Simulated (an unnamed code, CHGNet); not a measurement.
**L1₀ (CuAu-type) FePd: properties by level of theory**

| level (code) | lattice parameter a (Å) | c axis length (Å) |
|---|---|---|
| CHGNet 0.3.0 (CHGNet) | 2.782 | [?] |
| PBEsol (unnamed code) | [?] | 3.713 |
| HSE06 (unnamed code) | 2.751 | [?] |

Problem. What belongs in the gaps?

Solution. 
- CHGNet 0.3.0 (CHGNet), c axis length (Å): 3.582
- PBEsol (unnamed code), lattice parameter a (Å): 2.666
- HSE06 (unnamed code), c axis length (Å): 3.739

The unnamed code's density-functional and Hartree–Fock values are scalar-relativistic unless marked +SOC, with PAW data made under PBE.

Spin-polarised runs: PBEsol (parallel moments), HSE06 (parallel moments).

Computed values are for the static lattice.
